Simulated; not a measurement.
Where the default PAW files enter, the runs use the earlier of the program's two default sets.

Inside the gap of an insulator the Bloch states are evanescent, with a wavenumber k + iκ along the transport direction.

Consider the following.

```xyz
8
Lattice="3.1372 0.0000 0.0000 -1.5686 2.7169 0.0000 0.0000 0.0000 10.0707" Properties=species:S:1:pos:R:3 pbc="T T T"
Si     1.5686     0.9056     9.4447
Si     0.0000     1.8113     4.4093
Si     0.0000     0.0000     6.9275
Si     0.0000     0.0000     1.8922
C      1.5686     0.9056     7.5510
C      0.0000     1.8113     2.5156
C      0.0000     0.0000     5.0400
C      0.0000     0.0000     0.0046
```

Space group of this cell: P6_3mc. The cell is strained (lengths across the current scaled by 1.02, ions clamped); by r2SCAN its mean pressure is -7.9 GPa.

Transport runs along the normal of the first two printed cell vectors, the (001) (indices of the unstrained crystal) plane of the conventional cell.

The gap is the functional's own, uncorrected, and κ follows it; spin-orbit coupling is left out. Mid-gap values are interpolated between the computed energies.

Question: Predict the band gap and the smallest decay constant κ at mid-gap from the program with r2SCAN.

Answer: Gap 2.61 eV on a 12×12×4 mesh; κ = 0.241 1/Å. Two in-plane wavevectors nearly tie here: at the nearest computed energy, 1.365 eV above the valence top, the slowest state has κ = 0.2452 1/Å at (0.500, 0.000) of the in-plane reciprocal vectors and 0.2463 1/Å at the zone centre. At the next lower computed energy the zone centre decays slowest.
